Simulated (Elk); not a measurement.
## Elk run on Ag₂F (P-3m1, 3 atoms in the cell): self-consistent single point

Level of theory: LDA (PW92), all-electron FP-LAPW, Elk's shipped species files, default APW+lo basis (Elk).

The input file:

```
tasks
  0

rmtscf
  0.95

stype
  0

swidth
  0.00183747

maxscl
  100

scale
  1.889726125

avec
    2.9951001808   -0.0000000420    0.0000000000
   -1.4975500541    2.5938328644    0.0000000000
    0.0000000000    0.0000000000    5.7256400000

atoms
  2
  'Ag.in'
  2
  0.3333333333  0.6666666667  0.6934000000    0.0 0.0 0.0
  0.6666666667  0.3333333333  0.3066000000    0.0 0.0 0.0
  'F.in'
  1
  0.0000000000  0.0000000000  0.0000000000    0.0 0.0 0.0

ngridk
  8 8 4
```

The program printed (abridged):

```
│ Elk code version 10.2.4 │

All units are atomic (Hartree, Bohr, etc.)

│ Ground-state run starting from atomic densities │

Lattice vectors :
   5.659919059     -0.7936849725E-07   0.000000000
  -2.829959461       4.901633728       0.000000000
   0.000000000       0.000000000       10.81989149

Unit cell volume      :    300.1746259
Brillouin zone volume :   0.8263530361

Muffin-tin inner radius fraction :   0.1000000000E-01

Nuclei treated as point charges

Species :    1 (Ag)
 parameters loaded from : Ag.in
 name : silver
 nuclear charge    :   -47.00000000
 electronic charge :    47.00000000
 atomic mass :    196631.6997
 muffin-tin radius :    2.470000000
 number of radial points in muffin-tin :    597
 atomic positions (lattice), magnetic fields (Cartesian) :
   1 :   0.33333333 -0.33333333 -0.30660000    0.00000000  0.00000000  0.00000000
   2 :  -0.33333333  0.33333333  0.30660000    0.00000000  0.00000000  0.00000000

Species :    2 (F)
 parameters loaded from : F.in
 name : fluorine
 nuclear charge    :   -9.000000000
 electronic charge :    9.000000000
 atomic mass :    34631.97042
 muffin-tin radius :    1.900000000
 number of radial points in muffin-tin :    297
 atomic positions (lattice), magnetic fields (Cartesian) :
   1 :   0.00000000  0.00000000  0.00000000    0.00000000  0.00000000  0.00000000

Total number of atoms per unit cell :    3

Spin treatment :
 spin-unpolarised

Number of Bravais lattice symmetries :   24
Number of crystal symmetries         :   12
Crystal has inversion symmetry
Real symmetric eigensolver will be used

k-point grid :      8     8     4
k-point offset :    0.000000000       0.000000000       0.000000000
k-point set is reduced with full crystal symmetry group
Total number of k-points :       35

Muffin-tin radius times maximum |G+k| :    7.000000000
 using average radius
Maximum |G+k| for APW functions       :    3.070175439
Maximum (1/2)|G+k|²                   :    4.712988612
Maximum |G| for potential and density :    12.00000000
 potential will be trimmed for |G| > 2 gkmax
Constant for pseudocharge density :    7
Radial integration step length :    4

G-vector grid sizes :     24    24    42
Number of G-vectors :     8789

Maximum angular momentum used for
 APW functions                      :    8
 outer part of muffin-tin           :    6
 inner part of muffin-tin           :    1

Total nuclear charge    :   -103.0000000
Total core charge       :    58.00000000
Total valence charge    :    45.00000000
Total excess charge     :    0.000000000
Total electronic charge :    103.0000000

Effective Wigner radius, rₛ :   0.8860999553

Number of empty states         :   12
Total number of valence states :   35
Total number of core states    :   58

Total number of local-orbitals :   44

Exchange-correlation functional :      3     0     0
 Perdew-Wang/Ceperley-Alder, Phys. Rev. B 45, 13244 (1992)
 gradient requirement :    0
 local density approximation (LDA)

Smearing type :    0
 Gaussian
Smearing width :   0.1837470000E-02
Effective electronic temperature (K) :    580.2271348

Mixing type :    3
 Broyden mixing, J. Phys. A: Math. Gen. 17, L317 (1984)

Kohn-Sham potential initialised from atomic data
│ Self-consistent loop started │
│ Loop number : 1 │
 total energy                :     -10718.4681716
│ Loop number : 2 │
 total energy                :     -10718.9419289
RMS change in Kohn-Sham potential (target) :   0.2624873972     (  0.1000000000E-05)
Absolute change in total energy (target)   :   0.4737573308     (  0.1000000000E-03)
│ Loop number : 3 │
 total energy                :     -10721.5599517
RMS change in Kohn-Sham potential (target) :   0.1996871433     (  0.1000000000E-05)
Absolute change in total energy (target)   :    2.736462146     (  0.1000000000E-03)
│ Loop number : 4 │
 total energy                :     -10722.3659301
RMS change in Kohn-Sham potential (target) :   0.1246921868     (  0.1000000000E-05)
Absolute change in total energy (target)   :    1.490093871     (  0.1000000000E-03)
│ Loop number : 5 │
 total energy                :     -10727.3604372
RMS change in Kohn-Sham potential (target) :   0.8300987859E-01 (  0.1000000000E-05)
Absolute change in total energy (target)   :    5.367030637     (  0.1000000000E-03)
   [... lines left out ...]
Absolute change in total energy (target)   :   0.1079244567E-01 (  0.1000000000E-03)
│ Loop number : 15 │
 total energy                :     -10724.2172273
RMS change in Kohn-Sham potential (target) :   0.3117900137E-04 (  0.1000000000E-05)
Absolute change in total energy (target)   :   0.4674049338E-02 (  0.1000000000E-03)
│ Loop number : 16 │
 total energy                :     -10724.2179351
RMS change in Kohn-Sham potential (target) :   0.2729938880E-05 (  0.1000000000E-05)
Absolute change in total energy (target)   :   0.4607382798E-03 (  0.1000000000E-03)
│ Loop number : 17 │
 total energy                :     -10724.2176653
RMS change in Kohn-Sham potential (target) :   0.1873801784E-05 (  0.1000000000E-05)
Absolute change in total energy (target)   :   0.3850395715E-03 (  0.1000000000E-03)
│ Loop number : 18 │
 total energy                :     -10724.2177981
RMS change in Kohn-Sham potential (target) :   0.5395074053E-06 (  0.1000000000E-05)
Absolute change in total energy (target)   :   0.3662071322E-04 (  0.1000000000E-03)
Convergence targets achieved

│ Loop number : 19 │

Energies :
 Fermi                       :     0.162201123301
 sum of eigenvalues          :     -6414.58114105
 electron kinetic            :      11212.0326419
 core electron kinetic       :      10790.9865231
 Coulomb                     :     -21637.3488600
 Coulomb potential           :     -17230.3676332
 nuclear-nuclear             :     -1005.73243285
 electron-nuclear            :     -24032.8652210
 Hartree                     :      3401.24879389
 Madelung                    :     -13022.1650434
 xc potential                :     -396.246149748
 exchange                    :     -289.302756258
 correlation                 :     -9.59884921167
 total energy                :     -10724.2178235

Density of states at Fermi energy :    26.41286168
 (states/Hartree/unit cell)

Estimated indirect band gap :   0.9673530062E-02
 from k-point     20 to k-point     32
Estimated direct band gap   :   0.7543057080E-01
 at k-point     29

Charges :
 core                        :    58.00000000
 valence                     :    45.00000000
 interstitial                :    3.041938089
 muffin-tins (core leakage)
  species :    1 (Ag)
   atom    1                 :    45.58499522     (  0.4811194998E-08)
   atom    2                 :    45.58499522     (  0.4811194998E-08)
  species :    2 (F)
   atom    1                 :    8.788071476     (  0.4777689355E-10)
 total in muffin-tins        :    99.95806191
 total calculated charge     :    103.0265321
 total charge                :    103.0000000
 error                       :   0.2653210258E-01

│ Self-consistent loop stopped │
```

The run converged in 19 iterations. The count includes the last loop, which Elk runs after its targets are met.

The starting cell comes from a database of computed structures (which also holds hypothetical and non-ambient phases and stackings), without a prior relaxation at this level. Values depend on the basis (sphere radii, cutoffs, local orbitals), which need not be converged. The run gives no clean gap (levels at the Fermi energy touch, overlap or are partly filled at this smearing), which alone does not show that the compound is a metal. The log's line on a gap gives a spacing of levels on this mesh, which the program prints for metals too.
